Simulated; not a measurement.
Consider BeS in the zinc blende structure (space group F-43m, No. 216; a = 4.876 Å). Axes: x, y, z lie along the cube axes.

Modification: a pure shear with ε_yz = ε_zy = 0.0217, atoms relaxed at fixed cell.

Levels (PAW): PBE (420 eV, without spin-orbit coupling); HSE06 (420 eV, no spin-orbit coupling).

The geometry is relaxed with PBE.

```
Item           Result
------------  -------
PBE band gap  2.92 eV
```

### Question
What does HSE06 give at this geometry for the band gap?

### Answer
The band gap rises by 0.94 eV (2.92 eV → 3.86 eV).

Single points use the geometry relaxed with PBE. HSE06 was sampled on its mesh, a few special points and the semilocal edge points, so its gap is an upper bound. The cells carry an imposed strain or load. No phonon test of stability was made.
